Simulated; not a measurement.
Base system: WC (space group P-6m2, No. 187; a = 2.923 Å, c = 2.846 Å; relaxed with 0.1 eV smearing). Axes: x lies along a and z along c of the hexagonal cell.

All numbers come from an electronic-structure code, PBE, PAW, cutoff 420 eV, without spin-orbit coupling, earlier PAW set.

Modification: uniaxial strain ε_xx = +2.72 %, all other strain components held at zero; the atoms relax in the strained cell.

Q: Predict the stress tensor and what it implies for the stiffness.

A: Stress of the strained cell less that of the base (GPa, compression positive):
```
  -17.3     0.0     0.0
    0.0    -5.8     0.0
    0.0     0.0    -4.3
```

Then −Δσ_ii/ε with ε = 0.0272 gives secant stiffness values (nonlinear terms included at this strain): C11 ≈ 635 GPa, C12 ≈ 215 GPa and C13 ≈ 159 GPa.

As a check, the harmonic strain energy −½ V₀ Δσ:ε is 15 meV/atom; the computed energy rise is 16 meV/atom.

Stability against distortions was not tested. The final runs are not spin-polarised.
